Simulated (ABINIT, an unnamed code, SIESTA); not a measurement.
**ZrN (Fm-3m, 2 atoms in the cell) computed with different codes at matched settings**

Self-consistent single point.

```
CELL_PARAMETERS angstrom
      0.00000     2.29427     2.29427
      2.29427     0.00000     2.29427
      2.29427     2.29427     0.00000
ATOMIC_POSITIONS crystal
  Zr 0.50000 0.50000 0.50000
  N  0.00000 0.00000 0.00000
```

Shared settings, as the unnamed code writes them: kpoints.mp_grid.grid = 10 10 10; scf.occupations.method = fermi_dirac; scf.occupations.width = 0.136 eV. Potentials and cutoffs stand in the table.

| code | model | pressure (GPa) | cutoff |
|---|---|---|---|
| SIESTA | GGA PBEsol, numerical atomic orbitals DZP, PseudoDojo PBEsol standard norm-conserving potentials (rewritten from UPF to PSML) | -2.48 | grid 350 Ry |
| unnamed code | PBEsol, PAW files made with PBE | -6.06 | default |
| ABINIT | PBEsol, PAW (JTH v2.0 PBE PAW, files made for PBE) | -6.13 | 52 Ry |

The spread over the programs that give each value: pressure within 3.65 GPa.

SIESTA uses small atom-centred bases, whose incompleteness enters pressures, forces and empty levels differently from a plane-wave cutoff. The unnamed code's pressure is given at a fixed set of plane waves, as the other plane-wave codes print theirs; with its correction for the finite basis it is -5.83 GPa (the shift of 0.22 GPa shows how far the cutoff is from converged). In the pressure, SIESTA (by 3.61) lies more than 1 GPa from the median of the plane-wave programs.

The starting cell comes from a database of computed structures (which also holds hypothetical and non-ambient phases and stackings), without a prior relaxation at this level.

Left out of this page: GPAW, Elk and FLEUR (not drawn, or without a comparable value).

Keys are those of the unnamed code.
